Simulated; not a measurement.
## The (10-11) surface of bulk 2H MoS2 in its 1x1 cell (cut with top plane 2 S, bottom plane 2 S), relaxed from an ideal cut (the real face may reconstruct), outermost plane spacing 0.25 Å in the ideal cut (one of several cuts of this face), with 2 S a cell over the bulk's ratio, from a spin-polarised start

Calculation: PBE with D3(BJ) dispersion (plane waves to 420 eV, PAW).

Slab: 26 atoms, Mo8S18, 10.9 Å thick at the start; k 8x2x1, smearing 0.025 eV, dipole-corrected; all atoms relaxed; held to the part of the start's symmetry that mesh and held atoms allow; spin-polarised from one start with parallel moments (other orders not tried), ending with about 0.2 μB a cell, a value that depends on the mesh; orders that need a larger cell were not tried, no spin-orbit, no U. The slab shows no gap over 0.04 eV on its mesh.

- work function of the top face = 5.78 eV
- ionisation potential (bulk valence edge below the top vacuum level) = 5.59 eV
- energy released by relaxation = 2.16 eV
- cost = roughly 80 core-minutes
